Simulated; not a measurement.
Starting structure for H on the 1x1 (111) surface of rock-salt TiN (cut with top plane N), one in a 2x1 cell, started at the site 'hollow N-N-N-Ti-Ti-Ti over N at depth 2.3 Å'.

Host crystal: rock-salt TiN, a metal or without a clear band gap (PBE).

```xyz
15
Lattice="6.0060 0.0000 0.0000 -1.5015 2.6007 0.0000 0.0000 0.0000 26.5000" Properties=species:S:1:pos:R:3 pbc="T T T"
N      1.5015     0.8669     9.8077
N      4.5045     0.8669     9.8077
Ti     0.0000     1.7338    10.5797
Ti     3.0030     1.7338    10.5797
N      0.0000     0.0000    12.1140
N      3.0030     0.0000    12.1140
Ti     1.5015     0.8669    13.2500
Ti     4.5045     0.8669    13.2500
N      0.0000     1.7338    14.3860
N      3.0030     1.7338    14.3860
Ti     0.0000     0.0000    15.9203
Ti     3.0030     0.0000    15.9203
N      1.5015     0.8669    16.6922
N      4.5045     0.8669    16.6922
H      0.0000     1.7338    17.4722
```

Level of theory: PBE (plane waves to 420 eV, PAW).

Slab: 15 atoms, 6.9 Å thick at the start under the adsorbate (thin: gaps and levels are the slab's own); k 5x10x1, smearing 0.1 eV, dipole-corrected; 6 atoms held, the rest relaxed; held to the start's symmetry, so lower structures may exist; no spin, no spin-orbit, no U, no dispersion correction. Held atoms (counted from 1): 1, 2, 3, 4, 5, 6.

Which atoms move most when this structure relaxes, how far, and what energy is gained?

the energy falls by 3.27 eV. At the end it is bonded to N. In PBE it is, or lies within 0.03 eV of, the lowest of the starts that converged. Moves over a fifth of the largest (Å, atoms counted from 1):

| atom | Δx | Δy | Δz |
|---|---|---|---|
| H15 | -1.47 | -0.85 | 0.35 |

Path of the relaxation:

| step | E − E_final (eV) | largest force component (eV/Å) |
|---|---|---|
| 1 | 3.272 | 2.366 |
| 3 | 2.183 | 1.315 |
| 6 | 0.793 | 0.943 |
| 8 | 0.350 | 1.004 |
| 10 | 0.107 | 0.461 |
| 12 | 0.007 | 0.115 |
| 15 | 0.000 | 0.078 |
| 17 | 0.000 | 0.019 |
